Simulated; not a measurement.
HgF (mercury(I) fluoride, Hg₂F₂, in the calomel structure; I4/mmm, No. 139): properties by level of theory

| level (code) | lattice constant a (Å) | c axis length (Å) |
|---|---|---|
| LDA | 3.536 | 10.886 |
| PBE | [?] | 10.896 |
| PBEsol | [?] | 10.880 |
| PBE-D4 | [?] | 10.943 |

**Question.** Complete the blanks.

**Answer.** 
- PBE, lattice constant a (Å): 3.893
- PBEsol, lattice constant a (Å): 3.679
- PBE-D4, lattice constant a (Å): 3.750

Caveats: the relaxation could not lower the start's symmetry, so the cell can be a saddle point above a distorted one (LDA, PBE, PBEsol, PBE-D4). The program's density-functional and Hartree–Fock values are scalar-relativistic unless marked +SOC, with PAW data made under PBE.

Computed values are for the static lattice.
